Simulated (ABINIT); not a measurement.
**Several settings converged on Pt (Fm-3m, 1 atom in the cell)**

```
Pt
1.0
    0.00000     1.95412     1.95412
    1.95412     0.00000     1.95412
    1.95412     1.95412     0.00000
Pt
1
Direct
  0.00000   0.00000   0.00000
```

Base method: PBEsol, norm-conserving pseudopotentials (PseudoDojo nc-sr-04 PBEsol standard) (plane waves; ABINIT).

Base settings: pseudos = [Pt.upf]; ecut = 42 Ha; occopt = 7; tsmear = 0.1 eV; ngkpt = 8 8 8; nshiftk = 1; shiftk = 0 0 0; potentials = PseudoDojo nc-sr-04 PBEsol standard; nband = 14; kptopt = 1.

The count of work is k-points × plane waves × bands × iterations; it is no time. 

**Shifted k-point meshes**

In this ladder: shiftk = 0.5 0.5 0.5.

Only quantities that move along the ladder and can be compared are tabulated.

| ngkpt | free energy less the last step's (meV/atom) | pressure (GPa) | count of work / last |
|---|---|---|---|
| 2 2 2 | -179.73 | 3.47 | 0.0022 |
| 4 4 4 | 13.89 | 1.50 | 0.011 |
| 6 6 6 | -15.93 | 1.44 | 0.031 |
| 8 8 8 | 3.28 | 1.63 | 0.067 |
| 10 10 10 | 0.50 | 1.66 | 0.12 |
| 12 12 12 | -0.76 | 1.59 | 0.20 |
| 15 15 15 | 0.11 | 1.64 | 0.39 |
| 19 19 19 | -0.02 | 1.62 | 0.75 |
| 21 21 21 | 0.00 | 1.62 | 1.0 |

Coarsest ngkpt that holds the free energy within 2 meV/atom of the last step, with all finer ones: 10 10 10, at 0.12 of the last step's count of work; the step before is off by 3.3 meV/atom.

Coarsest ngkpt that holds the pressure within 0.5 GPa of the last step, with all finer ones: 4 4 4, at 0.011 of the last step's count of work; the step before is off by 1.9 GPa.

**The k-point mesh at a smearing width of 0.3 eV**

In this ladder: tsmear = 0.3 eV.

Only quantities that move along the ladder and can be compared are tabulated.

| ngkpt | free energy less the last step's (meV/atom) | pressure (GPa) | count of work / last |
|---|---|---|---|
| 5 5 5 | 284.83 | 7.58 | 0.018 |
| 6 6 6 | -103.75 | -0.60 | 0.026 |
| 7 7 7 | 34.35 | 3.65 | 0.032 |
| 9 9 9 | -22.73 | 1.85 | 0.056 |
| 11 11 11 | -9.58 | 1.89 | 0.090 |
| 16 16 16 | -1.09 | 2.12 | 0.23 |
| 23 23 23 | 0.22 | 2.17 | 0.58 |
| 28 28 28 | 0.00 | 2.17 | 1.0 |

Coarsest ngkpt that holds the free energy within 0.5 meV/atom of the last step, with all finer ones: 23 23 23; the step before is off by 1.1 meV/atom.

Coarsest ngkpt that holds the pressure within 0.2 GPa of the last step, with all finer ones: 16 16 16, at 0.23 of the last step's count of work; the step before is off by 0.28 GPa.

Two neighbours can agree and both be off: 9 9 9 and 11 11 11 differ by 0.04 GPa in the pressure, yet both lie about 0.28 GPa or more from the last step.

**The width of Methfessel-Paxton smearing**

In this ladder: occopt = 6; ngkpt = 13 13 13.

Narrow widths need finer meshes than wide ones, so the last steps can hold mesh noise.

Only quantities that move along the ladder and can be compared are tabulated; pressure and forces are left out, as mesh noise rules them at narrow widths.

```tsv
tsmear	free energy less the last step's (meV/atom)
1 eV	-60.29
0.5 eV	-18.00
0.3 eV	-6.23
0.2 eV	-2.50
0.1 eV	-0.66
0.05 eV	0.00
```

Widest tsmear that holds the free energy within 5 meV/atom of the last step, with all finer ones: 0.2 eV; the step before is off by 6.2 meV/atom.

On the base run: the starting cell has typed, rounded lattice constants, without a prior relaxation at this level. Its lattice was rescaled by up to half a per cent. Spin polarisation is off.

Left out of this page: 2 runs of the series outside the window shown, repeating another row's setting, or not comparable.
